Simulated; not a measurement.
# ZnS: energy against strain

ZnS (zinc blende, F-43m, 20.162 Å³/atom at rest) under an equal strain ε in the (001) plane with the normal axis free, as in a coherent film. PBE in a plane-wave DFT program (PAW, default set), 420 eV, 10×10×10 Γ-centred mesh, Fermi-Dirac smearing 0.05 eV; ions are relaxed within the symmetry of each cell.

Here s stands for strain and y for E less E0.

```csv
strain (%),E less E0 (meV/atom)
-1.50,2.59
-1.00,1.14
-0.50,0.28
0.00,0.00
0.50,0.27
1.00,1.08
1.50,2.42
3.00,?
```

The 7 complete rows are fitted with a parabola, y against s. Least squares gives y = -0.003 - 0.0457·s + 1.1143·s². Residuals (row less fit): 0.017, -0.017, -0.018, 0.003, 0.017, 0.014, -0.016; standard error 0.021 (degrees of freedom: 4). Twice the quadratic coefficient over the volume, 2 × 1.1143 meV × 10⁴ × 0.1602 / 20.162 Å³, is twice the biaxial elastic modulus of this plane = 177 ± 1.4 GPa.

### Question
Predict the withheld y at s = 3.00 from the fit, and compare with the calculation.

### Answer
y = -0.003 - 0.0457 × 3.0 + 1.1143 × 3.0² = 9.889 meV/atom. The calculation gives 9.40 meV/atom, 0.489 meV/atom below the prediction (5.2 % of the range of y in the table). The row lies outside the fitted rows, so this is an extrapolation. From the scatter of the fitted rows alone, a prediction at this place has a standard error of 0.078 meV/atom, so the miss is 6.3 times that.

One order more, fitted to all 13 runs of the series, follows each within 0.01, so the miss is the next term of a smooth law. Rows are the converged runs of the series near zero and its far end; series whose fitted rows scatter by over a few per cent of the range, as at a crossing or softening among them, aren't shown in this form. Most that stay on the fit to the last digits aren't either.
